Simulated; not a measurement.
Starting structure for a constructed model of the (110) surface of bcc Nb, a cell of two sites (a+b, b-a) layer of Si, one a cell, on the site that continues the host's stacking (bottom of the slab: a bare face, its two planes held).

```xyz
13
Lattice="1.9115 2.7033 0.0000 -3.8231 2.7033 0.0000 0.0000 0.0000 30.5000" Properties=species:S:1:pos:R:3 pbc="T T T"
Nb     0.9558     1.3517     8.2249
Nb    -1.9115     1.3517     8.2249
Nb     0.0000     0.0000    10.5660
Nb    -0.9558     2.7033    10.5660
Nb     0.9558     1.3517    12.9072
Nb    -1.9115     1.3517    12.9072
Nb     0.0000     0.0000    15.2484
Nb    -0.9558     2.7033    15.2484
Nb     0.9558     1.3517    17.5895
Nb    -1.9115     1.3517    17.5895
Nb     0.0000     0.0000    19.9307
Nb    -0.9558     2.7033    19.9307
Si     0.9558     1.3517    22.2751
```

Method: PBE (plane waves to 420 eV, PAW).

Slab: 13 atoms, 14.1 Å thick at the start; k 11x8x1, smearing 0.1 eV, dipole-corrected; 4 atoms held, the rest relaxed; symmetry of the start imposed; no spin, no spin-orbit, no U. Held atoms (counted from 1): 1, 2, 3, 4.

Question: Which atoms move most when this structure relaxes, how far, and what energy is gained?

Answer: the energy falls by 0.52 eV. It is one candidate, not shown to be the stable structure of the face. Moves over a fifth of the largest (Å, atoms counted from 1):

```json
[
 {"atom": "Si13", "Δx": "0.00", "Δy": "0.00", "Δz": "-0.56"}
]
```

Path of the relaxation:

| step | E − E_final (eV) | largest force component (eV/Å) |
|---|---|---|
| 1 | 0.519 | 1.623 |
| 2 | 0.195 | 1.057 |
| 3 | 0.038 | 0.258 |
| 4 | 0.017 | 0.335 |
| 5 | 0.002 | 0.067 |
| 6 | 0.000 | 0.038 |
| 7 | 0.000 | 0.003 |
